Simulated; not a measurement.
**A computed series for Ge: response to strain**

Take Ge in the diamond structure (space group Fd-3m, No. 227) as the base.

```yaml
crystal:
  lattice:
    - [0.00000, 2.83808, 2.83808]
    - [2.83808, 0.00000, 2.83808]
    - [2.83808, 2.83808, 0.00000]
  atoms:
    - { symbol: Ge, position: [0.00000, 0.00000, 0.00000] }
    - { symbol: Ge, position: [0.25000, 0.25000, 0.25000] }
```

Cartesian axes are those of the cell as printed.

Strains are applied to the cell and any free atomic positions relax.

Computed with PBEsol/PAW, spin-orbit coupling left out.

Candidates:
(a) tensor shear ε_xy = +0.86 %
(b) tensor shear ε_xy = +0.29 %
(c) tensor shear ε_xy = +1.71 %

Notes on the quantities. energy relative to the base: free energy F.

Order them by energy relative to the base, highest first.

(c) tensor shear ε_xy = +1.71 % (+4.8 meV/atom), (a) tensor shear ε_xy = +0.86 % (+1.2 meV/atom), (b) tensor shear ε_xy = +0.29 % (+0.1 meV/atom)

Whether these cells are dynamically stable was not tested.
